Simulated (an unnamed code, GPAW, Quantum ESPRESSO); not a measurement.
# Code comparison for CuPd3 (I4/mmm, 4 atoms in the cell)

Self-consistent single point.

```xyz
4
Lattice="-1.9251 1.9251 3.9529 1.9251 -1.9251 3.9529 1.9251 1.9251 -3.9529" Properties=species:S:1:pos:R:3 pbc="T T T"
Cu     0.0000     0.0000     0.0000
Pd     0.0000     1.9251     1.9764
Pd     1.9251     0.0000     1.9764
Pd     0.0000     0.0000     3.9529
```

All programs got the same cell, k-point mesh and kind of occupations (in the unnamed code's words: kpoints.mp_grid.grid = 10 10 10; scf.occupations.method = fermi_dirac; scf.occupations.width = 0.01 Ry); potentials, basis and cutoffs are each program's usual ones.

```csv
code,model,pressure (GPa),cutoff
GPAW,"PBEsol, GPAW PAW datasets PBEsol (made by gpaw-setup)",-8.61,800 eV
unnamed code,"PBEsol, PAW files made with PBE",-9.21,default
Quantum ESPRESSO,"PBEsol, PSlibrary PAW (PBE) pseudopotentials",-8.79,50 Ry
```

The spread over the programs that give each value: pressure within 0.60 GPa.

The starting cell comes from a database of computed structures (which also holds hypothetical and non-ambient phases and stackings), without a prior relaxation at this level. Its lattice was rescaled by a random factor within 2.5 % of one. On the unnamed code's run: Spin polarisation is off. In the base run, with a pressure of about -9 GPa the cell is away from its equilibrium volume at this level.

### Question
Why do the programs differ, and what cannot be compared?

### Answer
Differences of this kind can come from the potentials, where these differ, and from what each basis and cutoff leave unconverged. The valence holds different numbers of electrons (GPAW 59, the unnamed code 73, Quantum ESPRESSO 41). The zero of total energies and Fermi levels follows the potentials and each program's conventions, so they are not compared here. The unnamed code's pressure is given at a fixed set of plane waves, as the other plane-wave codes print theirs; with its correction for the finite basis it is -9.16 GPa. The smearing widths agree to well within one per cent, so they don't explain the spread.

Left out of this page: ABINIT (stopped by limits of time or memory); Elk and FLEUR (not drawn, or without a comparable value).

Keys are those of the unnamed code.
